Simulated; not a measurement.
Base system: KMgF₃ in the cubic perovskite structure (space group Pm-3m, No. 221; a = 4.054 Å). Axes: x, y, z lie along the cube axes.

Computed with PBE (PAW; 420 eV plane waves; no spin-orbit coupling).

Strains are applied to the cell and any free atomic positions relax.

One change was made to it. Results:

The band gap grows by 0.21 eV to 7.17 eV; the energy grows by 5.1 meV/atom; the pressure (mean of the normal stresses, compression positive) goes up by 2.26 GPa (0.01 GPa → 2.27 GPa).

**Question.** Which change produced these results?
A. uniaxial strain ε_zz = −2.40 %
B. uniaxial strain ε_zz = −0.60 %
C. uniaxial strain ε_zz = −3.00 %
D. uniaxial strain ε_zz = −1.20 %

**Answer.** C, uniaxial strain ε_zz = −3.00 %. For comparison, the band gap in the other runs: uniaxial strain ε_zz = −2.40 % gives 7.13 eV; uniaxial strain ε_zz = −1.20 % gives 7.04 eV; uniaxial strain ε_zz = −0.60 % gives 7.00 eV.

Semilocal Kohn–Sham gaps tend to fall short of experiment. Whether these cells are dynamically stable was not tested.
